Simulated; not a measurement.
We consider spinel HgCr2O4, described by PBE (PAW).

Numerical settings: plane-wave cutoff 520 eV, 8×8×8 k mesh, Fermi–Dirac smearing 0.01 eV, spin-polarised with parallel moments, scalar-relativistic PAW data made under PBE.

A third-order Birch–Murnaghan fit to the energies gives V0 = 12.032 Å³/atom, B0 = 159 GPa, B′ = 4.7.

| V (Å³/atom) | P (GPa) |
|---|---|
| 11.550 | ___ |
| 11.790 | ___ |
| 12.031 | 0.02 |
| 12.271 | ___ |
| 12.512 | ___ |

Q: Estimate the withheld pressures from this fit; the answers are the runs' own values.

A: 
- 11.550, P (GPa): 7.15
- 11.790, P (GPa): 3.38
- 12.271, P (GPa): -2.99
- 12.512, P (GPa): -5.66

The formula P = (3/2) B0 (x^(7/3) − x^(5/3)) [1 + (3/4)(B′ − 4)(x^(2/3) − 1)] with x = V0/V meets the computed pressures within 0.02 GPa when these rounded values are put in.

Note: the magnetic order was assumed, not searched for or taken from measurement; functionals without U or exact exchange can leave correlated insulators metallic, so the missing gap need not be real.

Spin–orbit coupling is not included; it can open a gap where bands touch, and shift volumes and moduli.
